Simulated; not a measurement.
Take V₃Si in the A15 (Cr3Si type) structure (space group Pm-3n, No. 223; a = 4.7014 Å) as the base.

(Cell as relaxed with PBE.)

Levels (PAW, earlier PAW set): PBE (420 eV, scalar-relativistic without spin-orbit coupling); PBEsol (420 eV, no SOC).

Each level relaxes its own structure.

```csv
base,PBE,PBEsol
volume per atom,12.99 Å³,12.57 Å³
lattice parameter a,4.701 Å,4.650 Å
band gap,zero,zero
```

One thing is altered: hydrostatic tension (pressure −2 GPa).

| quantity | PBE | PBEsol |
|---|---|---|
| shortest interatomic distance | 2.359 Å | ___ |
| band gap | zero | ___ |

**Question.** Given the PBE results, estimate those of PBEsol.

**Answer.** 
- shortest interatomic distance, PBEsol: 2.333 Å
- band gap, PBEsol: zero

PBE's shortest interatomic distance lies 0.026 Å above PBEsol's (1.1 %); the two agree on the band gap. Neither level is exact; PBEsol is the comparison here, not a measurement.

Load acts through the strain it causes; cell and atoms are relaxed under it. Stability against distortions was not tested. Starting moments died away, wholly or in part, for the base; another magnetic solution may exist. The final runs are not spin-polarised.
